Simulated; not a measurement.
# Response to strain in MoS2

Consider MoS₂ (space group P6_3/mmc, No. 194; a = 3.1493 Å, c = 12.0895 Å; layered, stacked along the Cartesian z axis).

Strains are applied to the cell and any free atomic positions relax.

Level of theory: Kohn–Sham DFT with the PBE-D3(BJ) functional, run with PAW and 420 eV plane waves, no spin-orbit coupling.

Candidates:
(a) isotropic strain +2.40 %
(b) isotropic strain +1.20 %
(c) isotropic strain +3.00 %
(d) isotropic strain +0.60 %

Notes on the quantities. energy relative to the base: free energy F.

Question: Order them by energy relative to the base, highest first.

Answer: (c) isotropic strain +3.00 % (+30 meV/atom), (a) isotropic strain +2.40 % (+20 meV/atom), (b) isotropic strain +1.20 % (+5.1 meV/atom), (d) isotropic strain +0.60 % (+1.3 meV/atom)

No phonon test of stability was made.
